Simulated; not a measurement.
A constructed model of the (111) surface of fcc Al, a pseudomorphic layer of Re in the host's stacking (bottom of the slab: a bare face, its two planes held)

Method: PBE (plane waves to 420 eV, PAW).

Slab: 7 atoms, 14.0 Å thick at the start with caps and adatoms (thin: gaps and levels are the slab's own); k 15x15x1, smearing 0.1 eV, dipole-corrected; 2 atoms held, the rest relaxed; held to the start's symmetry, so lower structures may exist; no spin, no spin-orbit, no U. In PBE it is, or lies within 0.01 eV a 1x1 cell of, the lowest of the 2 structures of its composition computed so far; subsurface sites and larger cells were not tried.

- work function of the top face = 5.36 eV
- energy released by relaxation = 0.19 eV
- cost = roughly 60 core-seconds
